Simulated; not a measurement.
Base system: BeSe in the zinc blende structure (space group F-43m, No. 216; a = 5.082 Å). Axes: x, y, z lie along the cube axes.

Structures relaxed with plane-wave PAW DFT at the LDA level (unnamed code 420 eV), no spin-orbit coupling.

Base:

Simulated powder pattern, Cu Kα1, λ = 1.54056 Å (kinematic, ideal powder, no thermal factors, no anomalous dispersion; the 10 strongest lines at most, above 2 %, up to 2θ = 90°):

```json
[
 {"2θ (°)": "30.44", "I/Imax (%)": "100", "hkl": "(111)"},
 {"2θ (°)": "35.30", "I/Imax (%)": "42", "hkl": "(200)"},
 {"2θ (°)": "50.77", "I/Imax (%)": "40", "hkl": "(220)"},
 {"2θ (°)": "60.36", "I/Imax (%)": "41", "hkl": "(311)"},
 {"2θ (°)": "63.35", "I/Imax (%)": "10", "hkl": "(222)"},
 {"2θ (°)": "74.65", "I/Imax (%)": "6.3", "hkl": "(400)"},
 {"2θ (°)": "82.71", "I/Imax (%)": "17", "hkl": "(331)"},
 {"2θ (°)": "85.36", "I/Imax (%)": "13", "hkl": "(420)"}
]
```

After one change:

Simulated powder pattern, Cu Kα1, λ = 1.54056 Å (kinematic, ideal powder, no thermal factors, no anomalous dispersion; the 10 strongest lines at most, above 2 %, up to 2θ = 90°):

```csv
2θ (°),I/Imax (%)
30.17,35
31.00,100
35.71,57
50.85,28
51.93,26
60.27,15
61.24,27
61.72,13
64.62,10
84.82,11
```

Task: What was done to the base?
(A) biaxial strain +2.50 %, plane normal [111], relaxed out of plane
(B) biaxial strain −2.08 %, plane normal [111], relaxed out of plane
(C) biaxial strain −0.42 %, plane normal [111], relaxed out of plane
(D) biaxial strain +1.25 %, plane normal [111], relaxed out of plane

Result: B, biaxial strain −2.08 %, plane normal [111], relaxed out of plane. Its volume per atom is 15.86 Å³ against 16.40 Å³, and its space group is R3m (No. 160).

Whether these cells are dynamically stable was not tested.
